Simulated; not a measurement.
CdSe, response to strain

The parent structure is CdSe in the zinc blende structure (space group F-43m, No. 216; a = 6.0816 Å). Axes: x, y, z lie along the cube axes.

Strains are applied to the cell and any free atomic positions relax.

Level of theory: PBEsol (plane waves to 420 eV, PAW, spin-orbit coupling left out).

Notes on the quantities. energy relative to the base: free energy F.

```tsv
uniaxial strain ε_zz (%)	energy relative to the base (meV/atom)
-3	5.2
-2.5	3.6
-2	2.3
-1.5	1.3
-1	?
-0.5	0.1
0	0.0
```

### Question
Fit ΔE = Aε² + Bε³ (ε in %) to the rows shown and predict the withheld row.

### Answer
Least squares on the printed values gives A = 0.569 and B = -0.0028 meV/atom (largest residual 0.0 meV/atom); this predicts 0.6 meV/atom, and the run gives 0.6 meV/atom, in agreement.

No phonon test of stability was made.

The program is an electronic-structure code.
